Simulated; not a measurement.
AlSb under load (space group I-4m2), r2SCAN with spin-orbit coupling, rigid bands. Condition of this run: biaxial stress xx = yy = 1 GPa (compression positive) (the target of the relaxation). Band gap 1.20 eV, N_c = 2.66e19 cm⁻³ and N_v = 4.84e18 cm⁻³ at 300 K, conductivity masses along y (a = (0.00, 3.06, 3.12) Å; b = (3.06, 0.00, 3.12) Å; c = (3.06, 3.06, 0.00) Å) of 0.436 mₑ (electrons) and 0.345 mₑ (holes). Take k_BT = 0.02585 eV.

### Question
A film of it is 5 nm thick, with its normal along the direction named. Estimate the confinement energies in an infinite well.

### Answer
ħ²π²/(2m t²) = 0.376 eV·nm²/(m/mₑ × t²) gives 34.5 meV for electrons and 43.6 meV for holes, so the gap would widen to about 1.28 eV. Finite barriers and nonparabolic bands lower this, and with several valleys or bands the heaviest mass along the normal sets the lowest level, not this average.

### Question
Find the intrinsic carrier density and the intrinsic Fermi level.

### Answer
n_i = √(N_c N_v) exp(−E_g/2k_BT) = 1.13e19 × exp(−23.21) = 9.4e8 cm⁻³. The level lies (k_BT/2) ln(N_v/N_c) = -22 meV from mid-gap (positive towards the conduction band). Each 0.1 eV added to the gap lowers n_i by a factor of 6.9.

### Question
What thermal injection velocity √(2k_BT/πm) limits a ballistic channel along the direction named?

### Answer
8.15e6 cm/s for electrons and 9.16e6 cm/s for holes, a ratio of √(m_h/m_e) = 0.890, for dilute carriers.

Rigid bands with the computed gap; masses take one relaxation time for all states.
